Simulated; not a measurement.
The reference is SiC in the wurtzite structure (space group P6_3mc, No. 186; a = 3.076 Å, c = 5.048 Å). Axes: x lies along a and z along c of the hexagonal cell.

Modification: tensile biaxial strain of 0.85 % in the plane normal to [001], as in epitaxy on a mismatched substrate; the out-of-plane cell vector and the atoms relax.

Levels (PAW, earlier PAW set): PBEsol (420 eV, scalar-relativistic without spin-orbit coupling); r2SCAN (500 eV, no spin-orbit coupling); HSE06 (420 eV, scalar-relativistic without spin-orbit coupling); PBEsol+SOC (420 eV, with spin-orbit coupling).

One geometry, relaxed with PBEsol, under each level:

The valence-band top lists the three highest levels at Γ (Kramers pairs under SOC), from the VBM.

| level | band gap | lowest conduction level above the VBM at special points | valence-band top at Γ | electron mass | pressure |
|---|---|---|---|---|---|
| PBEsol | 2.23 eV | K 2.23 eV; M 2.58 eV; L 3.20 eV; Γ 4.47 eV | 0.00, 0.00, -0.02 eV | 0.26 mₑ out of plane, 0.43 mₑ in plane (at K) | -3.29 GPa |
| r2SCAN | ? | ? | – | 0.26 mₑ out of plane, 0.43 mₑ in plane (at K) | ? |
| HSE06 | 3.26 eV | K 3.26 eV; M 3.64 eV; L 4.29 eV; Γ 5.67 eV | – | – | – |
| PBEsol+SOC | 2.22 eV | K 2.22 eV; M 2.58 eV; L 3.19 eV; Γ 4.46 eV | 0.00, -0.01, -0.02 eV | 0.26 mₑ out of plane, 0.43 mₑ in plane (at K) | -3.29 GPa |

Task: Give the withheld r2SCAN results.

Result: 
- r2SCAN, band gap: 2.75 eV
- r2SCAN, lowest conduction level above the VBM at special points: K 2.75 eV; M 3.13 eV; L 3.73 eV; Γ 5.07 eV
- r2SCAN, pressure: -3.41 GPa

Single points use the geometry relaxed with PBEsol. Their cutoffs differ, which shifts pressures a little. HSE06 was sampled on its mesh, a few special points and the semilocal edge points, so its gap is an upper bound. The spin-orbit shifts are approximate. Masses are band curvatures over ±0.01 Å⁻¹ around the edge. No phonon test of stability was made.
